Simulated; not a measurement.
Antifluorite Li₂Te was calculated with PBEsol+SOC (plane waves, PAW).

Run with plane-wave cutoff 520 eV, 10×10×10 k mesh, Fermi–Dirac smearing 0.01 eV, PAW data made under PBE.

Response to compression and expansion:

| V (Å³/atom) | P (GPa) | direct gap at Γ (eV) | smallest gap on the k mesh (eV) |
|---|---|---|---|
| 20.973 | 1.90 | 3.110 | 1.980 |
| 21.419 | 1.20 | 3.026 | 2.013 |
| 21.865 | 0.57 | 2.946 | 2.044 |
| 22.312 | 0.00 | 2.868 | 2.073 |
| 22.758 | -0.52 | 2.794 | 2.100 |
| 23.204 | -0.98 | 2.722 | 2.125 |
| 23.650 | -1.41 | 2.654 | 2.148 |

The fundamental gap (2.07 eV at the equilibrium volume, with added k points) lies elsewhere than Γ–Γ.
